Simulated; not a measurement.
A periodic cell of ZnO (wurtzite) whose third vector is tilted, so that it holds one planar fault; atoms relaxed along the normal.

```xyz
40
Lattice="5.6803 0.0000 0.0000 0.0000 6.2273 0.0000 0.0000 4.8298 13.9394" Properties=species:S:1:pos:R:3 pbc="T T T"
Zn     0.0000    -4.4978     1.0313
O      1.8934    -3.9535     0.8285
Zn     1.8934   -24.7489    13.1004
O      0.0000   -24.2047    12.9121
Zn     2.8401   -21.6352    13.1004
O      4.7335   -21.0910    12.9121
Zn     4.7335    -1.3841     1.0313
O      2.8401    -0.8399     0.8285
Zn     0.0000    -8.9980     3.7234
O      1.8934    -8.4538     3.4483
Zn     1.8934    -6.7479     2.4131
O      0.0000    -6.2037     2.0108
Zn     2.8401    -3.6342     2.4131
O      4.7335    -3.0900     2.0108
Zn     4.7335    -5.8844     3.7234
O      2.8401    -5.3401     3.4483
Zn     0.0000   -13.4983     6.4510
O      1.8934   -12.9541     6.1330
Zn     1.8934   -11.2481     5.1114
O      0.0000   -10.7039     4.7580
Zn     2.8401    -8.1345     5.1114
O      4.7335    -7.5903     4.7580
Zn     4.7335   -10.3846     6.4510
O      2.8401    -9.8404     6.1330
Zn     0.0000   -17.9985     9.1859
O      1.8934   -17.4543     8.8252
Zn     1.8934   -15.7484     7.8018
O      0.0000   -15.2042     7.4888
Zn     2.8401   -12.6347     7.8018
O      4.7335   -12.0905     7.4888
Zn     4.7335   -14.8849     9.1859
O      2.8401   -14.3406     8.8252
Zn     0.0000   -22.4988    11.9514
O      1.8934   -21.9546    11.5226
Zn     1.8934   -20.2487    10.4801
O      0.0000   -19.7044    10.2170
Zn     2.8401   -17.1350    10.4801
O      4.7335   -16.5908    10.2170
Zn     4.7335   -19.3851    11.9514
O      2.8401   -18.8409    11.5226
```

k-points: Γ-centred 5×4×2 mesh; occupations: Fermi-Dirac, 0.050 eV; spin polarisation not allowed. Scalar-relativistic, no spin-orbit coupling.

Task: By how much is the crystal slipped, and what fault energy does PBE give against the unslipped cell?

Result: On the pyramidal II {11-22} plane the upper crystal moved by 7/18 of 1/3<11-23>, a shift of (0.00, 2.42) Å; the fault energy is 1320 mJ/m² at the held height of the stack.
